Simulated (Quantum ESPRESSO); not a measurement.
Output of a Quantum ESPRESSO run (abridged):

```
     Message from routine setup:
     using ibrav=0 with symmetry is DISCOURAGED, use correct ibrav instead
     G-vector sticks info
     --------------------
     sticks:   dense  smooth     PW     G-vecs:    dense   smooth      PW
     Sum        2185    2185    593                76405    76405   11067

     bravais-lattice index     =            0
     lattice parameter (alat)  =       9.2402  a.u.
     unit-cell volume          =     788.9387 (a.u.)^3
     number of atoms/cell      =            8
     number of atomic types    =            2
     number of electrons       =        92.00
     number of Kohn-Sham states=           55
     kinetic-energy cutoff     =      80.0000  Ry
     charge density cutoff     =     320.0000  Ry
     scf convergence threshold =      1.0E-10
     mixing beta               =       0.7000
     number of iterations used =            8  plain     mixing
     Exchange-correlation= PBE
                           (   1   4   3   4   0   0   0)

     crystal axes: (cart. coord. in units of alat)
               a(1) = (   1.000000   0.000000   0.000000 )
               a(2) = (   0.000000   1.000000   0.000000 )
               a(3) = (   0.000000   0.000000   1.000000 )

     reciprocal axes: (cart. coord. in units 2 pi/alat)
               b(1) = (  1.000000  0.000000  0.000000 )
               b(2) = (  0.000000  1.000000  0.000000 )
               b(3) = (  0.000000  0.000000  1.000000 )

     ./Si.upf
     Pseudo is Norm-conserving + core correction, Zval =  4.0
     Using radial grid of 1510 points,  6 beta functions with:

     ./Mo.upf
     Pseudo is Norm-conserving + core correction, Zval = 14.0
     Using radial grid of 1640 points,  6 beta functions with:

     atomic species   valence    mass     pseudopotential
     Si                4.00    28.08500     Si( 1.00)
     Mo               14.00    95.95000     Mo( 1.00)

   [... lines left out ...]

   Crystallographic axes

     site n.     atom                  positions (cryst. coord.)
         1        Si     tau(   1) = (  0.5000000  0.5000000  0.5000000  )
         2        Si     tau(   2) = (  0.0000000  0.0000000  0.0000000  )
         3        Mo     tau(   3) = (  0.0000000  0.5000000  0.2500000  )
         4        Mo     tau(   4) = (  0.0000000  0.5000000  0.7500000  )
         5        Mo     tau(   5) = (  0.2500000  0.0000000  0.5000000  )
         6        Mo     tau(   6) = (  0.7500000  0.0000000  0.5000000  )
         7        Mo     tau(   7) = (  0.5000000  0.2500000  0.0000000  )
         8        Mo     tau(   8) = (  0.5000000  0.7500000  0.0000000  )

     number of k points=    10  Fermi-Dirac smearing, width (Ry)=  0.0100
                       cart. coord. in units 2pi/alat
        k(    1) = (   0.0000000   0.0000000   0.0000000), wk =   0.0160000
        k(    2) = (   0.0000000   0.0000000   0.2000000), wk =   0.0960000
        k(    3) = (   0.0000000   0.0000000   0.4000000), wk =   0.0960000
   [... 7 lines left out ...]

     Dense  grid:    76405 G-vectors     FFT dimensions: (  54,  54,  54)

     Initial potential from superposition of free atoms

     starting charge      91.9902, renormalised to      92.0000
     Self-consistent Calculation

     iteration #  1     ecut=    80.00 Ry     beta= 0.70
     Davidson diagonalization with overlap

---- Real-time Memory Report at c_bands before calling an iterative solver
           185 MiB given to the printing process from OS
           146 MiB allocation reported by mallinfo(arena+hblkhd)
------------------
     ethr =  1.00E-02,  avg # of iterations =  2.3

     Threshold (ethr) on eigenvalues was too large:
     Diagonalizing with lowered threshold

     Davidson diagonalization with overlap

---- Real-time Memory Report at c_bands before calling an iterative solver
           210 MiB given to the printing process from OS
           153 MiB allocation reported by mallinfo(arena+hblkhd)
------------------
     ethr =  7.35E-04,  avg # of iterations =  3.2

     total energy              =    -860.20864925 Ry
     estimated scf accuracy    <       0.78747896 Ry

     iteration #  2     ecut=    80.00 Ry     beta= 0.70
     Davidson diagonalization with overlap

   [... lines left out ...]
------------------
     ethr =  3.74E-04,  avg # of iterations =  2.8

     total energy              =    -860.46638594 Ry
     estimated scf accuracy    <       0.00282720 Ry

   [... 7 blocks of this kind left out ...]

     iteration # 11     ecut=    80.00 Ry     beta= 0.70
     Davidson diagonalization with overlap

---- Real-time Memory Report at c_bands before calling an iterative solver
           232 MiB given to the printing process from OS
           204 MiB allocation reported by mallinfo(arena+hblkhd)
------------------
     ethr =  2.49E-11,  avg # of iterations =  2.1

     total energy              =    -860.46809799 Ry
     estimated scf accuracy    <          2.1E-09 Ry

     iteration # 12     ecut=    80.00 Ry     beta= 0.70
     Davidson diagonalization with overlap

---- Real-time Memory Report at c_bands before calling an iterative solver
           232 MiB given to the printing process from OS
           204 MiB allocation reported by mallinfo(arena+hblkhd)
------------------
     ethr =  2.31E-12,  avg # of iterations =  5.3
     End of self-consistent calculation

          k = 0.0000 0.0000 0.0000 (  9627 PWs)   bands (ev):

   -41.3444 -41.2294 -41.2294 -40.8997 -40.8997 -40.8997 -16.5805 -16.5805
   -16.3781 -15.5802 -15.5802 -15.5802 -15.0843 -15.0843 -15.0843 -15.0566
   -15.0566 -15.0566 -14.9289 -14.9289 -14.9289 -14.1870 -14.1870 -14.1870
     9.4176  11.0230  14.5817  14.5817  14.5817  15.0235  15.0235  15.0235
    15.3037  15.3037  15.7618  16.9402  16.9402  16.9402  16.9777  17.7878
    17.7878  17.7878  18.3846  18.3846  21.1964  21.1964  21.1964  22.0094
    22.3154  22.3154  22.5837  22.5837  22.5837  22.6611  22.6611

     occupation numbers
     1.0000   1.0000   1.0000   1.0000   1.0000   1.0000   1.0000   1.0000
     1.0000   1.0000   1.0000   1.0000   1.0000   1.0000   1.0000   1.0000
     1.0000   1.0000   1.0000   1.0000   1.0000   1.0000   1.0000   1.0000
     1.0000   1.0000   1.0000   1.0000   1.0000   1.0000   1.0000   1.0000
     1.0000   1.0000   1.0000   1.0000   1.0000   1.0000   1.0000   1.0000
     1.0000   1.0000   1.0000   1.0000   0.0001   0.0001   0.0001   0.0000
     0.0000   0.0000   0.0000   0.0000   0.0000   0.0000   0.0000

          k = 0.0000 0.0000 0.2000 (  9502 PWs)   bands (ev):

   -41.3273 -41.2377 -41.2052 -40.9351 -40.8997 -40.8997 -16.5730 -16.5088
   -16.2672 -15.5742 -15.5742 -15.5232 -15.1397 -15.1397 -15.1032 -15.0697
   -14.9910 -14.9910 -14.9454 -14.9454 -14.9439 -14.4308 -14.1876 -14.1876
     9.6704  10.9384  14.3945  14.7051  14.7051  14.9824  15.1705  15.1705
    15.1946  15.8715  16.1295  16.3918  16.7282  16.7282  17.0881  17.7626
    17.9923  17.9923  18.4941  18.5782  20.5649  20.9784  20.9784  21.8254
    21.9780  22.0836  22.2250  22.2250  22.5166  22.5166  22.7639

     occupation numbers
     1.0000   1.0000   1.0000   1.0000   1.0000   1.0000   1.0000   1.0000
     1.0000   1.0000   1.0000   1.0000   1.0000   1.0000   1.0000   1.0000
     1.0000   1.0000   1.0000   1.0000   1.0000   1.0000   1.0000   1.0000
     1.0000   1.0000   1.0000   1.0000   1.0000   1.0000   1.0000   1.0000
     1.0000   1.0000   1.0000   1.0000   1.0000   1.0000   1.0000   1.0000
     1.0000   1.0000   1.0000   1.0000   0.0117   0.0006   0.0006   0.0000
     0.0000   0.0000   0.0000   0.0000   0.0000   0.0000   0.0000

   [... 8 blocks of this kind left out ...]

     the Fermi energy is    19.9614 ev

!    total energy              =    -860.46809799 Ry
     estimated scf accuracy    <          6.3E-11 Ry
     smearing contrib. (-TS)   =      -0.01559461 Ry
     internal energy E=F+TS    =    -860.45250338 Ry

     The total energy is F=E-TS. E is the sum of the following terms:
     one-electron contribution =    -156.42144541 Ry
     hartree contribution      =     134.12674870 Ry
     xc contribution           =    -130.61176496 Ry
     ewald contribution        =    -707.54604171 Ry

     convergence has been achieved in  12 iterations

     Forces acting on atoms (cartesian axes, Ry/au):

     atom    1 type  1   force =     0.00000000    0.00000000    0.00000000
   [... zero for the other atoms too ...]

     Total force =     0.000000     Total SCF correction =     0.000000

          total   stress  (Ry/bohr**3)                   (kbar)     P=       24.52
   0.00016670   0.00000000   0.00000000           24.52        0.00        0.00
   0.00000000   0.00016670   0.00000000            0.00       24.52        0.00
   0.00000000   0.00000000   0.00016670            0.00        0.00       24.52

   JOB DONE.
```

Task: What input produced this log?

Result: Other spellings and defaults could give the same log, and not every line can be read from it. The input that was run (DFT, PBE, plane waves, PseudoDojo standard norm-conserving (PBE) pseudopotentials):

```fortran
&control
  calculation = 'scf'
  prefix = 'run'
  outdir = './out'
  pseudo_dir = './'
  verbosity = 'high'
  tprnfor = .true.
  tstress = .true.
/
&system
  ibrav = 0
  nat = 8
  ntyp = 2
  ecutwfc = 80
  occupations = 'smearing'
  smearing = 'fd'
  degauss = 0.0099958
/
&electrons
  conv_thr = 1.0d-10
/
ATOMIC_SPECIES
Si    28.0850  Si.upf
Mo    95.9500  Mo.upf
CELL_PARAMETERS bohr
   9.2401938316     0.0000000000     0.0000000000
   0.0000000000     9.2401938316     0.0000000000
   0.0000000000     0.0000000000     9.2401938316
ATOMIC_POSITIONS angstrom
Si    2.4448500000    2.4448500000    2.4448500000
Si    0.0000000000    0.0000000000    0.0000000000
Mo    0.0000000000    2.4448500000    1.2224250000
Mo    0.0000000000    2.4448500000    3.6672750000
Mo    1.2224250000    0.0000000000    2.4448500000
Mo    3.6672750000    0.0000000000    2.4448500000
Mo    2.4448500000    1.2224250000    0.0000000000
Mo    2.4448500000    3.6672750000    0.0000000000
K_POINTS automatic
5 5 5  0 0 0
```

The starting cell comes from a database of computed structures (which also holds hypothetical and non-ambient phases and stackings), without a prior relaxation at this level. Spin polarisation is off.
